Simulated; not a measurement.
Start from Mg$_{2}$Ge in the anti-fluorite structure (space group Fm-3m, No. 225; a = 6.367 Å). Axes: x, y, z lie along the cube axes.

Modification: uniaxial stress, 5 GPa tension along z, with the cell and atoms free to relax against it.

All numbers come from r2SCAN (PAW; 500 eV plane waves; spin-orbit coupling left out).

Task: Give the band edges at the high-symmetry points of the new zone, measured from its valence-band maximum.

Result: 
| point | valence edge (eV) | conduction edge (eV) |
|---|---|---|
| Γ | 0.00 | 1.36 |
| X | -2.15 | 0.31 |
| P | -2.82 | 2.75 |
| N | -0.65 | 1.23 |
| M | -1.94 | 0.53 |
| S | -1.52 | 1.32 |
| S₀ | -1.52 | 1.32 |
| R | -2.75 | 2.88 |
| G | -2.75 | 2.88 |

The gap is 0.31 eV, indirect, Γ → X.

Load acts through the strain it causes; cell and atoms are relaxed under it. Stability under load was not tested beyond the relaxation. k-point labels follow each cell's own Brillouin zone.
